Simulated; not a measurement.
Starting structure for a constructed model of the (100) surface of fcc Ni, ferromagnetic, a pseudomorphic layer of Cr in the host's stacking (bottom of the slab: a bare face, its two planes held).

```
CELL_PARAMETERS angstrom
      2.48857     0.00000     0.00000
      0.00000     2.48857     0.00000
      0.00000     0.00000    27.00000
ATOMIC_POSITIONS crystal
  Ni 0.50000 0.50000 0.29793
  Ni 0.00000 0.00000 0.36310
  Ni 0.50000 0.50000 0.42828
  Ni 0.00000 0.00000 0.49345
  Ni 0.50000 0.50000 0.55863
  Ni 0.00000 0.00000 0.62380
  Cr 0.50000 0.50000 0.70207
```

All values below come from PBE (plane waves to 420 eV, PAW).

Model: 7-atom slab, 10.9 Å thick at the start, 15x15x1 mesh, Fermi-Dirac 0.1 eV, dipole correction, 2 atoms held, the rest relaxed; start symmetry kept, larger cells not searched; spin-polarised, no spin-orbit, no U. Held atoms (counted from 1): 1, 2.

Which atoms move most when this structure relaxes, how far, and what energy is gained?

the energy falls by 0.27 eV. The run ends with a moment of 3.6 μB a cell. Cr started at 3 μB parallel to Ni and ended nearly non-magnetic (0.13 μB), and the move belongs to that state. Cr antiparallel to Ni, or antiferromagnetic within its layer, was not tested here and may lie lower and relax differently. It is one candidate, not shown to be the stable structure of the face. Moves over a fifth of the largest (Å, atoms counted from 1):

```
atom    Δx    Δy     Δz
----  ----  ----  -----
Cr7   0.00  0.00  -0.31
```

Path of the relaxation:

```csv
step,E − E_final (eV),largest force component (eV/Å)
1,0.268,1.258
2,0.038,0.632
3,0.002,0.146
4,0.000,0.061
5,0.000,0.002
```
